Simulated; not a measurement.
The slab is Si(100) 2x1 dimer surface, one row of 4 dimers, 5 layers, bottom layer H-capped and fixed, every top atom capped by H; cell 7.7 x 15.3 Å; about 5 Å thick over the host's atoms, 24 atoms held; the lower dihydride is canted and the layers over it are shifted sideways by a few tenths of an Å, alike in all states. Level of theory: PBE-D3(BJ) (plane waves to 420 eV, PAW). Sampling: 2x1x1 k points. The slab states were run without spin polarisation. No Hubbard U. Slab thickness, cell and mesh are as stated and are not converged limits. No zero-point or entropy terms are included. Each state was relaxed from one prepared geometry.

One DMZ a cell is brought to Si(100)-2x1:H. Relaxed result near the molecule:

| atom | x (Å) | y (Å) | z (Å) |
|---|---|---|---|
| H(30) | 8.811 | 4.417 | 9.012 |
| H(31) | 4.604 | 4.413 | 8.999 |
| H(60) | 4.606 | 8.341 | 8.998 |
| H(61) | 8.815 | 8.335 | 9.014 |
| Zn(a0) | 4.799 | 6.396 | 10.623 |
| C(a1) | 2.930 | 6.396 | 11.115 |
| H(a2) | 2.276 | 6.354 | 10.233 |
| H(a3) | 2.687 | 5.529 | 11.746 |
| H(a4) | 2.670 | 7.306 | 11.674 |
| C(a5) | 6.690 | 6.399 | 10.218 |
| H(a6) | 7.202 | 5.530 | 10.654 |
| H(a7) | 6.847 | 6.368 | 9.129 |
| H(a8) | 7.183 | 7.304 | 10.600 |

Task: What is the adsorption energy against the free DMZ and the slab before, and how much of it is dispersion?

Result: -0.39 eV (negative: bound); the D3 term gives -0.44 eV of it. Its closest contacts to the rest of the cell: H(a8)...H(61) 2.50 Å, Zn(a0)...H(60) 2.54 Å, H(a6)...H(30) 2.55 Å.

Here DMZ is dimethylzinc.
